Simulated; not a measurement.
## A computed series for Mg2Sn: pressure series

Base system: Mg2Sn (space group Fm-3m, No. 225; a = 6.746 Å).

Cell and atoms are relaxed at each pressure.

Levels (PAW): PBEsol (420 eV, no spin-orbit coupling); r2SCAN (500 eV, no spin-orbit coupling).

Band gaps by level, all at the geometries relaxed with PBEsol:

```tsv
case	PBEsol	r2SCAN
base	zero	0.21 eV
pressure −2 GPa	zero	0.12 eV
pressure −1 GPa	zero	(withheld)
pressure 1.8 GPa	zero	(withheld)
pressure 4.2 GPa	zero	(withheld)
pressure 18 GPa	zero	0.12 eV
pressure 30 GPa	zero	zero
pressure 60 GPa	zero	zero
```

**Question.** Complete the table.

**Answer.** 
- pressure −1 GPa, r2SCAN: 0.17 eV
- pressure 1.8 GPa, r2SCAN: 0.28 eV
- pressure 4.2 GPa, r2SCAN: 0.33 eV

Single points use the geometry relaxed with PBEsol. Load acts through the strain it causes; cell and atoms are relaxed under it. No phonon test of stability was made. No other phases were tried under pressure. Gaps under 0.05 eV, about the width of the smearing, are given as zero.
